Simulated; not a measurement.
Carrier properties of ZnTe under load (space group R3m)

Consider the following.

```
CELL_PARAMETERS angstrom
     -0.06297     2.98878     2.98878
      2.98878    -0.06297     2.98878
      2.98878     2.98878    -0.06297
ATOMIC_POSITIONS crystal
  Zn 0.50193 0.50193 0.50193
  Te 0.24807 0.24807 0.24807
```

Method: PBEsol with spin-orbit coupling, rigid bands (plane waves, PAW). Condition of this run: uniaxial stress along [111] of 2 GPa (compression positive) (the target of the relaxation). Cell: cell and atoms relaxed with PBEsol, then loaded as said.

The band gap is 0.93 eV and the electron conductivity mass (300 K, dilute) comes out as 0.091 mₑ. The hole conductivity mass (300 K, dilute) is 0.29 mₑ and the effective density of states N_c (300 K) comes out as 6.3e17 cm⁻³. The effective density of states N_v (300 K) is 4.3e18 cm⁻³ and the density-of-states mass, electrons is 0.085 mₑ. The density-of-states mass, holes is 0.31 mₑ and the Seebeck coefficient, n-type 1e19 cm⁻³, 300 K is -75 μV/K. The Seebeck coefficient, p-type 1e19 cm⁻³, 300 K is 191 μV/K. The best p-type power factor at 300 K for τ = 10 fs (best axis; densities from 1e16 to 1e21 cm⁻³ tried, whether or not they can be reached) comes out as 4.3 μW/(cm·K²) at 1e20 cm⁻³.

Rigid bands; masses and Seebeck coefficients take one relaxation time τ for all states and one kind of carrier; polarons and phonon drag are left out.
